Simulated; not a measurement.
SnO₂ (P4_2/mnm), PBEsol with spin-orbit coupling, rigid bands. Condition of this run: spin-orbit coupling switched on. Band gap 0.93 eV, N_c = 2.03e18 cm⁻³ and N_v = 4.75e19 cm⁻³ at 300 K, conductivity masses along x (a = (4.77, 0.00, 0.00) Å; b = (0.00, 4.77, 0.00) Å; c = (0.00, 0.00, 3.21) Å) of 0.198 mₑ (electrons) and 1.41 mₑ (holes). Take k_BT = 0.02585 eV.

### Question
What thermal injection velocity √(2k_BT/πm) limits a ballistic channel along the direction named?

### Answer
1.21e7 cm/s for electrons and 4.53e6 cm/s for holes, a ratio of √(m_h/m_e) = 2.67, for dilute carriers.

### Question
A film of it is 3 nm thick, with its normal along the direction named. Estimate the confinement energies in an infinite well.

### Answer
ħ²π²/(2m t²) = 0.376 eV·nm²/(m/mₑ × t²) gives 211 meV for electrons and 29.6 meV for holes, so the gap would widen to about 1.17 eV. Finite barriers and nonparabolic bands lower this, and with several valleys or bands the heaviest mass along the normal sets the lowest level, not this average.

### Question
What built-in voltage has an abrupt junction with N_A = 1e16 and N_D = 1e17 cm⁻³, all dopants ionised?

### Answer
V_bi = E_g/e − (k_BT/e) ln(N_c N_v/(N_A N_D)) = 0.93 − 0.02585 × 11.48 = 0.63 V, for the computed gap.

Rigid bands with the computed gap, which PBEsol puts far below the measured one, so a real junction's built-in voltage would be much higher; masses take one relaxation time for all states.
